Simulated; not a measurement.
Stacking variants in hypothetical CdI2 type TeS2

The parent structure is TeS₂ in the CdI2 type structure (space group P-3m1, No. 164; a = 3.7429 Å, c = 5.4617 Å; a hypothetical phase, not in the database extracts checked; layered).

Each stacking is fully relaxed; a/√3 is a third of the long diagonal of a hexagonal layer's cell, and shifts in brackets are in units of the in-plane vectors.

Calculations: unnamed code, PBEsol-D3(BJ), PAW, cutoff 420 eV, without spin-orbit coupling.

| case | band gap | volume per atom |
|---|---|---|
| base | zero | 22.09 Å³ |
| two layers a cell, second turned by 180° and shifted by a/√3 one way, start P6_3mc | 0.15 eV | 22.40 Å³ |
| two layers a cell, second turned by 180° and not shifted, start P6_3/mmc | 0.22 eV | 25.22 Å³ |
| two layers a cell, second shifted by a/√3 one way, start P-3m1 | 0.28 eV | 23.97 Å³ |
| one layer a cell, next layer shifted by a/√3 the other way, start R-3m | 0.23 eV | 25.13 Å³ |

Spin-orbit coupling, missing from the scalar runs, can matter with Te. Whether these cells are dynamically stable was not tested. All final runs are without spin polarisation. The zero or small gap of TeS2 can change with the level of theory.
